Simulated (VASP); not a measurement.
**PbSe: energy against volume**

PbSe (rock salt, Fm-3m, 27.584 Å³/atom and stress up to 0.08 GPa in the relaxed cell, cube axes along x, y and z) under an equal strain ε along all three axes. LDA in VASP (plane waves, PAW), 480 eV, 10×10×10 Γ-centred mesh, Gaussian smearing 0.05 eV; ions are relaxed, or left where forces stay under 0.02 eV/Å, within the symmetry of each cell.

Here V stands for volume and E for E less E0.

```csv
volume (Å³/atom),E less E0 (meV/atom),pressure (GPa)
25.175,?,?
25.962,20.26,4.09
26.361,11.39,2.97
26.765,5.17,1.93
27.172,1.44,0.97
27.584,0.00,0.08
28.000,0.76,-0.75
28.420,3.67,-1.54
28.844,8.62,-2.27
29.272,15.53,-2.95
```

**Question.** Fit E against V with the third-order Birch-Murnaghan form, a cubic in V^(-2/3), and predict the withheld value at V = 25.175.

**Answer.** With u = V^(-2/3) - 0.1096, the rows have u = 0.0044533, 0.0032995, 0.0021605, 0.0010417, -0.0000627, -0.0011504, -0.0022215, -0.0032764, -0.0043153. Least squares gives E = -0.008 + 394.1·u + 928529·u² + 849622·u³. Residuals (row less fit): 0.023, -0.041, -0.016, 0.029, 0.029, -0.006, -0.020, -0.018, 0.016; standard error 0.032 (degrees of freedom: 5). Its minimum lies at u = -0.0002123, so V0 = (0.1093877)^(-3/2) = 27.64. There d²E/du² = 1856000, so B0 = (4/9) × 27.64^(-7/3) × 1856000 × 0.160218 = 57.2 GPa (the last factor turns the table's units into GPa). At the withheld row, u = 0.0068181, so E = -0.008 + 394.1 × 0.0068181 + 928529 × 0.0068181² + 849622 × 0.0068181³ = 46.112 meV/atom. The calculation gives 46.51 meV/atom, 0.398 meV/atom above the prediction (0.9 % of the range of E in the table). The row lies outside the fitted rows, so this is an extrapolation. From the scatter of the fitted rows alone, a prediction at this place has a standard error of 0.155 meV/atom, so the miss is 2.6 times that.

This level leaves no gap over 0.05 eV at strain -0.50, 0.00 %. Spin-orbit coupling is left out, which can shift these values for the heavy elements here. Other structures, which can take over under pressure, weren't tried. The same form fitted to the pressure column gives B0' = 4.3. Rows are the converged runs of the series near zero and its far end; series whose fitted rows scatter by over a few per cent of the range, as at a crossing or softening among them, aren't shown in this form.
